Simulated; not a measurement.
A computed series for BaH2: response to strain and stress

Consider BaH2 (space group P-3m1, No. 164; a = 4.0888 Å, c = 3.5016 Å). Axes: x lies along a and z along c of the hexagonal cell.

Atoms relax in every strained cell; under biaxial strain the out-of-plane vector relaxes, under stress the whole cell. Under load (b) the crystal does not stay in the P-3m1 structure: it transforms to a different one, Immm, which is lower in energy, and the gap asked for is that of the new structure.

Method: r2SCAN+rVV10 (PAW; 500 eV plane waves; spin-orbit coupling left out).

Candidates:
(a) biaxial strain +4.56 %, plane normal [001]
(b) 1 GPa uniaxial compression along x
(c) 1 GPa uniaxial compression along z
(d) isotropic strain +4.11 %
(e) strain tensor (xx, yy, zz, yz, xz, xy) = (−0.86, −1.02, −0.05, +0.33, −0.26, −0.49) %

Before the change:

```
Quantity    Value
--------  -------
Band gap  1.15 eV
```

### Question
Order them by band gap, lowest first.

### Answer
(c) 1 GPa uniaxial compression along z (1.06 eV), (e) strain tensor (xx, yy, zz, yz, xz, xy) = (−0.86, −1.02, −0.05, +0.33, −0.26, −0.49) % (1.09 eV), (b) 1 GPa uniaxial compression along x (1.34 eV, after the transformation to Immm), (d) isotropic strain +4.11 % (1.43 eV), (a) biaxial strain +4.56 %, plane normal [001] (1.49 eV)

Relaxations keep the symmetry that start and load share; stability was not tested. The cell may lie outside the range where this phase exists. The base is a generated model structure; BaH2 need not exist in this form.
